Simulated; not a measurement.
Electronic density of states of amorphous silicon nitride (Si$_{36}$N$_{48}$), density 2.93 g/cm³, on a 2×2×2 Γ-centred mesh with a Gaussian width of 0.1 eV; energies count from the Fermi level, whose place inside the gap is arbitrary. Cell and mesh are small, so fine structure isn't converged. All values below come from PBE, scalar-relativistic without spin-orbit coupling (plane waves to 420 eV, PAW). Sampling: a 2×2×2 Γ-centred mesh; Fermi-Dirac width 0.02 eV; no spin polarisation. At PBE the levels at the filled edge of the gap are localised (band-tail or defect states), and the nearest spread-out levels lie 3.2 eV apart at the zone centre.

It comes from a melt-quench run on a machine-learned potential (CHGNet), relaxed afterwards by DFT. N atoms were pushed apart under 1.9 Å during the dynamics, to hinder bonds among them. It is the lowest in DFT energy of 2 quenches. It is a model cell: composition and starting density were chosen by hand, and all elements were melted together. No dispersion term was used. Its density started from a set value of 2.98 and ended at 2.93 g/cm³. The simulated quench (nominally 300 K/ps over its main leg) is rapid and tends to freeze in more defects than a deposited or slowly cooled glass has. One small periodic cell is one sample of the glass; other quenches scatter about these values. The volume was free in the relaxation, at fixed shape. Stress components on the final sampling reach 3.6 GPa.

```
E - EF (eV)  states/(eV atom)
-----------  ----------------
-12.00                   0.00
-11.90                   0.00
-11.80                   0.00
-11.70                   0.00
-11.60                   0.03
-11.50                   0.10
-11.40                   0.16
-11.30                   0.16
-11.20                   0.18
-11.10                   0.22
-11.00                   0.23
-10.90                   0.26
-10.80                   0.27
-10.70                   0.24
-10.60                   0.21
-10.50                   0.23
-10.40                   0.27
-10.30                   0.30
-10.20                   0.27
-10.10                   0.20
-10.00                   0.22
-9.90                    0.23
-9.80                    0.24
-9.70                    0.26
-9.60                    0.24
-9.50                    0.26
-9.40                    0.25
-9.30                    0.23
-9.20                    0.22
-9.10                    0.21
-9.00                    0.22
-8.90                    0.27
-8.80                    0.27
-8.70                    0.26
-8.60                    0.30
-8.50                    0.30
-8.40                    0.29
-8.30                    0.33
-8.20                    0.35
-8.10                    0.35
-8.00                    0.34
-7.90                    0.37
-7.80                    0.38
-7.70                    0.40
-7.60                    0.37
-7.50                    0.32
-7.40                    0.37
-7.30                    0.40
-7.20                    0.37
-7.10                    0.34
-7.00                    0.40
-6.90                    0.38
-6.80                    0.39
-6.70                    0.42
-6.60                    0.48
-6.50                    0.48
-6.40                    0.48
-6.30                    0.48
-6.20                    0.47
-6.10                    0.47
-6.00                    0.46
-5.90                    0.49
-5.80                    0.51
-5.70                    0.48
-5.60                    0.45
-5.50                    0.44
-5.40                    0.46
-5.30                    0.49
-5.20                    0.48
-5.10                    0.46
-5.00                    0.43
-4.90                    0.42
-4.80                    0.41
-4.70                    0.42
-4.60                    0.35
-4.50                    0.32
-4.40                    0.39
-4.30                    0.43
-4.20                    0.40
-4.10                    0.42
-4.00                    0.41
-3.90                    0.39
-3.80                    0.42
-3.70                    0.43
-3.60                    0.48
-3.50                    0.51
-3.40                    0.50
-3.30                    0.45
-3.20                    0.42
-3.10                    0.41
-3.00                    0.40
-2.90                    0.39
-2.80                    0.38
-2.70                    0.36
-2.60                    0.32
-2.50                    0.25
-2.40                    0.26
-2.30                    0.30
-2.20                    0.30
-2.10                    0.30
-2.00                    0.26
-1.90                    0.18
-1.80                    0.20
-1.70                    0.17
-1.60                    0.06
-1.50                    0.01
-1.40                    0.00
-1.30                    0.05
-1.20                    0.12
-1.10                    0.06
-1.00                    0.01
-0.90                    0.00
-0.80                    0.00
-0.70                    0.00
-0.60                    0.00
-0.50                    0.00
-0.40                    0.00
-0.30                    0.00
-0.20                    0.00
-0.10                    0.00
0.00                     0.00
0.10                     0.00
0.20                     0.00
0.30                     0.00
0.40                     0.00
0.50                     0.00
0.60                     0.00
0.70                     0.00
0.80                     0.00
0.90                     0.00
1.00                     0.00
1.10                     0.01
1.20                     0.01
1.30                     0.01
1.40                     0.05
1.50                     0.08
1.60                     0.08
1.70                     0.12
1.80                     0.17
1.90                     0.16
2.00                     0.14
2.10                     0.16
2.20                     0.21
2.30                     0.25
2.40                     0.27
2.50                     0.32
2.60                     0.31
2.70                     0.30
2.80                     0.28
2.90                     0.29
3.00                     0.34
3.10                     0.34
3.20                     0.35
3.30                     0.37
3.40                     0.37
3.50                     0.37
3.60                     0.37
3.70                     0.40
3.80                     0.42
```

The level gap on this mesh is 2.31 eV; the broadening fills part of it in the curve.
